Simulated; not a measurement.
Checking a run of the unnamed code on CdI2 (P-3m1, 12 atoms in the cell). The aim is a self-consistent single point with DFT, PBE, plane waves, PAW files.

Cell that was meant: a = 4.3128 Å, b = 4.3128 Å, c = 29.2875 Å, α = 90.00°, β = 90.00°, γ = 120.00°.

Part of the input:

Unnamed-code input:
```yaml
    - { symbol: I, position_ang: [2.15640482, 1.24499809, 5.59009615] }
    - { symbol: I, position_ang: [2.15640482, 1.24499809, 27.56242202] }
    - { symbol: I, position_ang: [-0.00000182, 2.48999991, 1.72503098] }
basis:
  ecutwfc: 60
kpoints:
  mp_grid:
    grid: [5, 5, 1]
```

The program printed (abridged):

```
   [... lines left out ...]
Symmetry: 12 space group operations
Space group: P-3m1 (ITA 164), of the structure as read, at distance tolerance 7.8e-5 Å
k-points: 5 of 25
Initial density: superposition of atomic densities (chi_scale 0.1, normalization cell, long waves kept (reshape's long-wave potential 0.26 eV rms))
Initial wavefunctions: pseudopotential atomic-orbital guess
Eigensolver: davidson
Functional: x = pbe(κ = 0.804, μ = 0.2195149727645171), c = pbe(β = 0.06672455060314922)
SCF iter   1: F=—  HF=-87846.340484 eV  |F-HF|=—  |Δ(HF+E_count)|=         —  Δρ=1.21e0  dr2=7.39e3  ethr=3.10e-3  ⟨swp⟩=1.0  Hψ=2485  notcnv=0
all-band conjugate gradients solve this SCF's bands
preconditioner: auto → LDOS
SCF iter   2: F=—  HF=-83494.733144 eV  |F-HF|=—  |Δ(HF+E_count)|=    4.35e3  Δρ=1.96e-1  dr2=8.49e2  ethr=3.10e-3  ⟨swp⟩=5.4  Hψ=3034  notcnv=0  defer=79
   [... lines left out ...]
SCF iter  28: F=—  HF=-83327.164972 eV  |F-HF|=—  |Δ(HF+E_count)|=   9.05e-7  Δρ=6.93e-6  dr2=1.29e-6  ethr=1.65e-9  ⟨swp⟩=1.6  Hψ=578  notcnv=0  defer=85
SCF iter  29: F=—  HF=-83327.164972 eV  |F-HF|=—  |Δ(HF+E_count)|=   2.59e-7  Δρ=2.19e-6  dr2=2.19e-7  ethr=5.96e-10  ⟨swp⟩=1.0  Hψ=565  notcnv=0  defer=85
SCF iter  30: F=-83327.164971 eV  HF=-83327.164972 eV  |F-HF|=3.84e-8  |Δ(HF+E_count)|=   1.94e-8  Δρ=1.18e-6  dr2=4.20e-8  ethr=4.63e-11  ⟨swp⟩=14.4  Hψ=2688  notcnv=0
SCF 1 converged in 30 iterations: F = -83327.164971 eV  dr2 = 4.20e-8
Free energy (F): -83327.164971 eV
Internal energy: -83327.156679 eV  (E = F + TS)
E sigma→0 (E₀):  -83327.160825 eV
Entropy (-TS):   -0.008293 eV (-0.691 meV/atom)
Fermi energy:    1.490672 eV
--- Forces (eV/Å), atoms counted from 1 ---
  atom   1  Cd     0.00000000    -0.00000000     0.00000000
  atom   2  Cd    -0.00000000     0.00000000    -1.56329143
  atom   3  Cd     0.00000000    -0.00000000     1.56329143
  atom   4  Cd     0.00000000    -0.00000000     0.00000000
  atom   5  I     -0.00000000     0.00000000   -12.57075117
  atom   6  I      0.00000000    -0.00000000    12.57075117
  atom   7  I      0.00000000    -0.00000000    10.56112123
   [... lines left out ...]
  atom  12  I     -0.00000000     0.00000000   -11.49941581
--- Stress (GPa, compression-positive) ---
     -179.064739      -0.000000      -0.000000
       -0.000000    -179.064739       0.000000
       -0.000000       0.000000    -190.497860
  P = ⅓ Tr σ = -182.8758 GPa (-1828.758 kbar)
  The stress holds the Pulay correction. Without it, at fixed plane waves, as pw.x and ABINIT print it: P = -3053.8285 GPa
```

Question: Is anything amiss in this input, and did it matter?

Answer: The run is not sound. The fault is this: a cutoff meant in Ry typed as a bare number, read as eV. A bare number is read in the key's own unit, and eV, Ry (13.6 eV) and Ha (27.2 eV) lie far apart, so the setting ends up far from the one that was meant. To fix it, convert the value to the unit that the key expects. The run converged in 30 iterations without an error; against the sound input the free energy goes up by 817 eV/atom, the pressure goes from 0.20 to -182.9 GPa, the largest force goes from 0.054 to 12.57 eV/Å and no clean gap remains on the mesh (levels overlap or are partly filled), against 2.43 eV before. At a fixed set of plane waves, without the program's Pulay estimate, the pressure is -3053.83 GPa against 0.18 GPa.

An input that runs soundly differs in these lines (not the only fix; some lines may just follow from the change or write a value another way):
```diff
-basis:
-  ecutwfc: 60
```

With that input, the run converged in 10 iterations: free energy E − TS (on the zero of these files) -93129.2858 eV; top of the valence band (on the code's own zero) 5.03 eV; gap on the k-point mesh 2.43 eV; pressure 0.20 GPa; largest force (vector length) 0.054 eV/Å (DFT, PBE, plane waves, PAW files).

On the sound input: the starting cell comes from a database of computed structures (which also holds hypothetical and non-ambient phases and stackings), without a prior relaxation at this level. Its lattice was rescaled by a random factor within 2.5 % of one. Spin-orbit coupling is off. The unnamed code's pressure includes its estimate of the finite-basis (Pulay) stress.
